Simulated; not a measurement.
Take ZrN in the rock salt structure (space group Fm-3m, No. 225; a = 4.586 Å) as the base.

Computed with DFT with r2SCAN, PAW potentials and a 500 eV plane-wave cutoff, spin-orbit coupling left out.

Base values:

The lattice parameter a is 4.586 Å.

The change: a negative pressure, −2 GPa.

Task: How does this affect the lattice parameter a?

Result: The lattice parameter a grows by 0.012 Å (4.586 Å → 4.598 Å).

Load acts through the strain it causes; cell and atoms are relaxed under it. No phonon test of stability was made. The final runs are not spin-polarised. An odd electron count without spin: ZrN.
